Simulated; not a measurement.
A self-consistent single point of ZnSe (R3m, 2 atoms in the cell) with the unnamed code.

Method of the run: LDA (PW92), default PAW files made with PBE (plane waves; the unnamed code).

The change in words: lattice scaled by 0.98; basis.ecutwfc: 30.9 Ry → 10.7 Ry. Reference geometry:
```
ZnSe
1.0
    0.00000     2.82083     2.82083
    2.82083     0.00000     2.82083
    2.82083     2.82083     0.00000
Zn Se
1 1
Cartesian
  0.02887   0.02887   0.02887
  1.41041   1.41041   1.41041
```

Reference input (self-consistent single point, DFT, LDA (PW92), plane waves, default PAW files made with PBE): basis.ecutwfc = 30.9 Ry; kpoints.mp_grid.grid = 8 8 8; hamiltonian.xc = lda; hamiltonian.pseudopotentials = {kind: paw} (the program's default PAW files); scf.occupations.method = fermi_dirac; scf.occupations.width = 0.0007 Ry. This run's input differs from it in these lines:

Unnamed-code input:
```diff
@@ -2,10 +2,10 @@
   lattice:
-    - [0.00000000, 2.82082500, 2.82082500]
-    - [2.82082500, 0.00000000, 2.82082500]
-    - [2.82082500, 2.82082500, 0.00000000]
+    - [0.00000000, 2.76440800, 2.76440800]
+    - [2.76440800, 0.00000000, 2.76440800]
+    - [2.76440800, 2.76440800, 0.00000000]
   atoms:
-    - { symbol: Zn, position_ang: [0.02886832, 0.02886832, 0.02886832] }
-    - { symbol: Se, position_ang: [1.41041250, 1.41041250, 1.41041250] }
+    - { symbol: Zn, position_ang: [0.02829095, 0.02829095, 0.02829095] }
+    - { symbol: Se, position_ang: [1.38220400, 1.38220400, 1.38220400] }
 basis:
-  ecutwfc: 30.9 Ry
+  ecutwfc: 10.7 Ry
 kpoints:
```

Log, with long lists cut:

```
SCF iter   1: F=—  HF=-8594.230306 eV  |F-HF|=—  |Δ(HF+E_count)|=         —  Δρ=2.48e-1  dr2=1.27e1  ethr=1.77e-3  ⟨swp⟩=3.1  Hψ=4501  notcnv=0
all-band conjugate gradients solve this SCF's bands
preconditioner: auto → none
SCF iter   2: F=—  HF=-8579.121812 eV  |F-HF|=—  |Δ(HF+E_count)|=    1.51e1  Δρ=3.72e-2  dr2=7.11e-1  ethr=1.77e-3  ⟨swp⟩=3.0  Hψ=3708  notcnv=0
   [... lines left out ...]
SCF iter   5: F=—  HF=-8577.979354 eV  |F-HF|=—  |Δ(HF+E_count)|=   2.95e-2  Δρ=1.61e-3  dr2=6.11e-4  ethr=2.60e-4  ⟨swp⟩=2.1  Hψ=1766  notcnv=0
SCF iter   6: F=—  HF=-8577.979178 eV  |F-HF|=—  |Δ(HF+E_count)|=   1.77e-4  Δρ=6.25e-5  dr2=6.66e-7  ethr=2.18e-6  ⟨swp⟩=2.5  Hψ=1856  notcnv=0
SCF iter   7: F=—  HF=-8577.979177 eV  |F-HF|=—  |Δ(HF+E_count)|=   1.42e-7  Δρ=1.13e-5  dr2=2.76e-8  ethr=3.57e-10  ⟨swp⟩=4.1  Hψ=4551  notcnv=0
SCF iter   8: F=-8577.979177 eV  HF=-8577.979177 eV  |F-HF|=1.32e-9  |Δ(HF+E_count)|=   5.92e-9  Δρ=1.64e-6  dr2=1.66e-9  ethr=9.86e-11  ⟨swp⟩=1.2  Hψ=3205  notcnv=0
SCF 1 converged in 8 iterations: F = -8577.979177 eV  dr2 = 1.66e-9
Free energy (F): -8577.979177 eV
Internal energy: -8577.979177 eV  (E = F + TS)
E sigma→0 (E₀):  -8577.979177 eV
Fermi energy:    7.331851 eV
--- Forces (eV/Å), atoms counted from 1 ---
  atom   1  Zn     0.09338791     0.09338791     0.09338791
  atom   2  Se    -0.09281783    -0.09281783    -0.09281783
--- Stress (GPa, compression-positive) ---
      -14.787488      -0.222049      -0.222049
       -0.222049     -14.787488      -0.222049
       -0.222049      -0.222049     -14.787488
  P = ⅓ Tr σ = -14.7875 GPa (-147.875 kbar)
  The stress holds the Pulay correction. Without it, at fixed plane waves, as pw.x and ABINIT print it: P = -635.2882 GPa
```

The run converged in 8 iterations. Against the reference run the free energy rises by 26.4 eV/atom, the pressure goes from -2.53 to -14.79 GPa, the largest force goes from 0.303 to 0.162 eV/Å and the gap on the mesh goes from 1.055 to 1.212 eV.

The starting cell has typed, rounded lattice constants, without a prior relaxation at this level. Its lattice was rescaled by up to half a per cent. One atom was moved a little off its site on purpose. For this run, on top of that: lattice scaled by 0.98. The unnamed code's pressure includes its estimate of the finite-basis (Pulay) stress. Without the estimate this run gives -635.29 GPa. The cutoff lies far below the one recommended for these files. The jump in energy, the more negative pressure (compression alone would raise it) and the forces, which now push the moved Zn atom further off its site instead of back, are errors of the small basis, not the response of ZnSe to compression.
